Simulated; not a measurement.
Subject: the energy of the planar defects of cell A: its excess over the perfect crystal divided by two times its cross-section, so a mean of the two. Reaction: 32 Ag (fcc) → cell A.

Cell A: a periodic cell of Ag (fcc, Fm-3m) with two planar defects parallel to (210), composition Ag32, 19.2 Å² in cross-section and 30.8 Å long, its in-plane vectors held at the host's; spin state with PBE: run without spin, k-point mesh 10×8×1.
```yaml
crystal:
  lattice:
    - [4.14786, 0.00000, 0.00000]
    - [2.07393, 4.63744, 0.00000]
    - [0.00000, 0.00000, 30.75728]
  atoms:
    - { symbol: Ag, position: [0.87848, 0.25216, 0.02875] }
    - { symbol: Ag, position: [0.47751, 0.04628, 0.08749] }
    - { symbol: Ag, position: [0.55309, 0.86267, 0.99758] }
    - { symbol: Ag, position: [0.17561, 0.64566, 0.05525] }
    - { symbol: Ag, position: [0.07680, 0.84778, 0.14748] }
    - { symbol: Ag, position: [0.67571, 0.64961, 0.20814] }
    - { symbol: Ag, position: [0.77599, 0.44951, 0.11773] }
    - { symbol: Ag, position: [0.37624, 0.24843, 0.17781] }
    - { symbol: Ag, position: [0.27376, 0.45157, 0.26868] }
    - { symbol: Ag, position: [0.87401, 0.25049, 0.32875] }
    - { symbol: Ag, position: [0.97429, 0.05039, 0.23835] }
    - { symbol: Ag, position: [0.57320, 0.85222, 0.29901] }
    - { symbol: Ag, position: [0.47439, 0.05434, 0.39123] }
    - { symbol: Ag, position: [0.09691, 0.83733, 0.44890] }
    - { symbol: Ag, position: [0.17249, 0.65372, 0.35900] }
    - { symbol: Ag, position: [0.77152, 0.44784, 0.41774] }
    - { symbol: Ag, position: [0.87848, 0.75216, 0.91774] }
    - { symbol: Ag, position: [0.47751, 0.54628, 0.85900] }
    - { symbol: Ag, position: [0.55309, 0.36267, 0.94890] }
    - { symbol: Ag, position: [0.17561, 0.14566, 0.89123] }
    - { symbol: Ag, position: [0.07680, 0.34778, 0.79901] }
    - { symbol: Ag, position: [0.67571, 0.14961, 0.73835] }
    - { symbol: Ag, position: [0.77599, 0.94951, 0.82875] }
    - { symbol: Ag, position: [0.37624, 0.74843, 0.76868] }
    - { symbol: Ag, position: [0.27376, 0.95157, 0.67781] }
    - { symbol: Ag, position: [0.87401, 0.75049, 0.61773] }
    - { symbol: Ag, position: [0.97429, 0.55039, 0.70814] }
    - { symbol: Ag, position: [0.57320, 0.35222, 0.64748] }
    - { symbol: Ag, position: [0.47439, 0.55434, 0.55525] }
    - { symbol: Ag, position: [0.09691, 0.33733, 0.49758] }
    - { symbol: Ag, position: [0.17249, 0.15372, 0.58749] }
    - { symbol: Ag, position: [0.77152, 0.94784, 0.52875] }
```

Reference: Ag (fcc, Fm-3m), 1 atom in the cell, the relaxed perfect crystal repeated, atoms not moved again, k-point mesh 10×8×38 on the run's own vectors.

All numbers come from an electronic-structure code, plane waves with PAW, the program's default PAW set, cutoff 420 eV, 500 eV for r2SCAN. The structures are at rest with PBE, within the held lattices; other levels are single points on them. Neutral cells; Fermi-Dirac smearing of at most 0.10 eV in the solids, energies taken to zero width. The lattices are those relaxed with PBE, so at other levels the solids can be strained, which adds to the spread. Larger cells are relaxed from a start prepared with the learned potential CHGNet, on a coarser mesh till forces fall under 0.03 eV/Å, which some starts already meet. A dispersion term (D3(BJ), or D4 for r2SCAN) was computed beside these levels and is taken off wherever the name lacks it. The PAW files were made for PBE and serve at the other functionals too. Space groups of crystals are read within 0.01 Å. No zero-point or thermal terms. Cells are local rest points, mostly with their start's symmetry. No correction for cell size. The meshes may leave some tens of mJ/m² unsettled. Cell A has symmetry P2₁/c within 0.02 Å and got no random move, so less symmetric positions, which may lie lower, weren't tried. Values are rounded to 10 mJ/m².

What is the computed value (r2SCAN)?

670 mJ/m², for 32 Ag (fcc) → cell A.

How does the value move with the functional?


```csv
Level,value (mJ/m²),less r2SCAN
PBE,600,-70
```

The levels shown span 70 mJ/m², from PBE (600) to r2SCAN (670).
